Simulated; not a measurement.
Base system: K in the bcc (W type) structure (space group Im-3m, No. 229; a = 5.288 Å; relaxed with 0.1 eV smearing). Axes: x, y, z lie along the cube axes.

The values are results of PBE (PAW; 420 eV plane waves; no spin-orbit coupling), not measurements.

Now apply this change: uniaxial strain ε_zz = −2.50 %, all other strain components held at zero, atoms relaxed at fixed cell.

Q: How does this affect the energy relative to the base?

A: The energy increases by 0.6 meV/atom.

Q: What does the calculation give for the stress after the change?

A: The stress (xx, yy, zz, yz, xz, xy; compression positive) comes out as (0.1, 0.1, 0.1, 0.0, 0.0, 0.0) GPa.

Whether these cells are dynamically stable was not tested.
